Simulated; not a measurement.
Consider NaFeAs (space group P4/nmm, No. 129; a = 3.862 Å, c = 6.856 Å; non-magnetic; a cell from a computed database, its experimental status unchecked). Axes: x, y, z lie along a, b, c of the conventional cell.

Level of theory: Kohn–Sham DFT with the PBEsol functional, run with PAW and 420 eV plane waves, no spin-orbit coupling.

Base values:

| Item | Value |
|---|---|
| Shortest interatomic distance | 2.310 Å |
| Pressure | 0.0 GPa |
| Band gap | zero |

One thing is altered: strain tensor (xx, yy, zz, yz, xz, xy) = (−0.46, +2.40, −1.56, +1.45, +0.86, +0.47) %, atoms relaxed at fixed cell.

Task: How does this affect the shortest interatomic distance, largest internal atomic displacement, pressure, energy relative to the base and band gap?

Result: The shortest interatomic distance decreases by 0.0104 Å to 2.299 Å; the largest internal atomic displacement amounts to 0.039 Å; the pressure (mean of the normal stresses, compression positive) goes from zero to -0.6 GPa; the energy increases by 5.3 meV/atom; the band gap stays zero.

Without a gap, meshes like the base's 12×12×7 leave anisotropic stresses uncertain by several tenths of a GPa, and small strain energies with them. Stability against distortions was not tested. Seeded moments were not kept for the base. All final runs are without spin polarisation.
